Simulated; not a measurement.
Step 2 of the relaxation of F on the Br site in orthorhombic CsPbBr3, charge 0: positions (Å) and forces (eV/Å). These are PBE, PAW (plane waves to 420 eV) values and carry that method's errors. 1×2×1 shifted k-points, no spin polarisation. The relaxation began from host sites, with small random moves.

```
80
Lattice="17.0620 0.0000 0.0000 0.0000 11.8935 0.0000 0.0000 0.0000 16.5253" Properties=species:S:1:pos:R:3:forces:R:3 pbc="T T T"
Cs     0.5027     2.9674     8.1469   -0.0046   -0.0006   -0.0383
Cs     3.6409     8.9044     3.9900   -0.1382    0.0149    0.0263
Cs     4.7447     2.9783     4.2732   -0.0124   -0.0025   -0.0047
Cs     8.0204     8.9149     0.1337   -0.0036   -0.0001    0.0055
Pb    -0.0044    -0.1833     4.1651    0.0636   -0.4496   -0.0139
Pb     0.0000     6.1225     4.1761    0.0380    0.3910   -0.0536
Pb     4.2612    -0.0004     0.0095   -0.0043   -0.0083    0.0003
Pb     4.2571     5.9449     0.0045    0.0088    0.0133    0.0151
F      0.1918     8.9365     4.4915    0.0699    0.0311   -0.0035
Br     1.7346     6.4114     1.6680   -0.0201   -0.0158    0.0319
Br     1.7333    11.4223     1.6713   -0.0102    0.0138    0.0221
Br     2.5091     0.4447     5.8283   -0.0248   -0.0493   -0.0184
Br     2.4989     5.5145     5.8136   -0.0033    0.0438    0.0030
Br     4.1531     2.9753     0.5952    0.0057   -0.0029    0.0013
Br     4.3704     8.9204     7.6828   -0.0134    0.0001   -0.0144
Br     5.9765     6.4165     2.4902    0.0089   -0.0070   -0.0084
Br     5.9867    11.4171     2.4827    0.0002    0.0013    0.0000
Br     6.7816     0.4526     6.5922    0.0070    0.0026    0.0011
Br     6.7842     5.4923     6.5988    0.0004    0.0013   -0.0018
Br     8.4081     2.9704     3.5454   -0.0066    0.0053   -0.0022
Cs     0.5002     2.9727    16.4405   -0.0201   -0.0009    0.0436
Cs     3.7574     8.9153    12.2654   -0.0008    0.0039    0.0021
Cs     4.7610     2.9687    12.5317    0.0036    0.0003   -0.0008
Cs     8.0215     8.9234     8.3898    0.0039   -0.0019    0.0028
Pb     0.0000    -0.0066    12.3893   -0.0060   -0.0043   -0.0034
Pb     0.0023     5.9446    12.3819   -0.0139    0.0181    0.0042
Pb     4.2625    -0.0056     8.2638    0.0009    0.0122    0.0095
Pb     4.2677     5.9499     8.2688   -0.0087   -0.0049    0.0138
Br     0.1054     8.9246    12.9644    0.0026   -0.0103    0.0181
Br     1.7321     6.4073     9.9192    0.0090    0.0109   -0.0168
Br     1.7364    11.4356     9.9187    0.0009   -0.0092   -0.0047
Br     2.5065     0.4614    14.0763    0.0063   -0.0075   -0.0030
Br     2.5083     5.4846    14.0742    0.0036    0.0064   -0.0084
Br     4.1637     2.9771     8.8468   -0.0043   -0.0057   -0.0034
Br     4.3659     8.9225    15.9482   -0.0007   -0.0045   -0.0094
Br     6.0125     6.4023    10.7260    0.0092   -0.0020    0.0088
Br     6.0156    11.4364    10.7323    0.0104    0.0002    0.0106
Br     6.7775     0.4509    14.8636    0.0122   -0.0025   -0.0105
Br     6.7808     5.4953    14.8645    0.0113    0.0023   -0.0115
Br     8.4279     2.9741    11.8155   -0.0019   -0.0065    0.0017
Cs     9.0275     2.9788     8.1305    0.0009   -0.0058    0.0006
Cs    12.2835     8.9228     3.9993   -0.0228   -0.0026   -0.0074
Cs    13.3140     2.9723     4.2622    0.0350    0.0009   -0.0089
Cs    16.5615     8.9127     0.1148    0.0026    0.0023    0.0057
Pb     8.5118    -0.0017     4.1263    0.0043   -0.0026    0.0026
Pb     8.5151     5.9490     4.1321   -0.0077    0.0008   -0.0132
Pb    12.7983    -0.0034     0.0032    0.0007   -0.0074   -0.0211
Pb    12.7984     5.9442     0.0068    0.0098    0.0047   -0.0201
Br     8.6314     8.9188     4.7190    0.0095   -0.0022   -0.0021
Br    10.2800     6.3959     1.6699   -0.0096    0.0002    0.0027
Br    10.2784    11.4331     1.6676   -0.0022    0.0031   -0.0001
Br    11.0507     0.4511     5.7923   -0.0106   -0.0025   -0.0060
Br    11.0401     5.4946     5.7934    0.0069    0.0000    0.0029
Br    12.6853     2.9686     0.5835    0.0058   -0.0004    0.0071
Br    12.9219     8.9192     7.6671   -0.0049    0.0028   -0.0152
Br    14.5519     6.4158     2.4771    0.0112    0.0007    0.0079
Br    14.5607    11.4106     2.4751    0.0057    0.0019    0.0051
Br    15.3207     0.4334     6.5800   -0.0101   -0.0472    0.0193
Br    15.3260     5.5045     6.5808   -0.0066    0.0500    0.0173
Br    16.9849     2.9686     3.6693    0.0025    0.0254    0.0127
Cs     9.0329     2.9713    16.3904   -0.0005   -0.0007    0.0040
Cs    12.3100     8.9232    12.2621    0.0071   -0.0015   -0.0050
Cs    13.3144     2.9779    12.5133   -0.0067   -0.0048    0.0043
Cs    16.5946     8.9362     8.1914    0.0459   -0.0063   -0.0650
Pb     8.5344    -0.0057    12.3956   -0.0182    0.0016    0.0090
Pb     8.5387     5.9442    12.3982   -0.0143    0.0042    0.0040
Pb    12.7895    -0.0043     8.2502    0.0046   -0.0026    0.0183
Pb    12.7952     5.9458     8.2505   -0.0084    0.0134    0.0277
Br     8.6443     8.9184    12.9855    0.0039    0.0012   -0.0035
Br    10.2830     6.4014     9.9351    0.0057    0.0005   -0.0054
Br    10.2808    11.4361     9.9361    0.0022    0.0000   -0.0043
Br    11.0630     0.4450    14.0640    0.0107    0.0037    0.0093
Br    11.0609     5.4916    14.0618    0.0027    0.0012    0.0081
Br    12.6870     2.9763     8.8302    0.0113   -0.0087    0.0000
Br    12.9057     8.9152    15.9396   -0.0021    0.0023    0.0029
Br    14.5653     6.4222    10.6853   -0.0063   -0.0127    0.0068
Br    14.5663    11.4217    10.6845   -0.0038    0.0109    0.0110
Br    15.3223     0.4520    14.8583   -0.0173   -0.0024    0.0020
Br    15.3182     5.4844    14.8531   -0.0161    0.0062    0.0041
Br    16.9577     2.9768    11.8140    0.0004   -0.0044   -0.0092
```

The cell's energy here lies 0.40 eV above the relaxed end, reached after 27 steps.
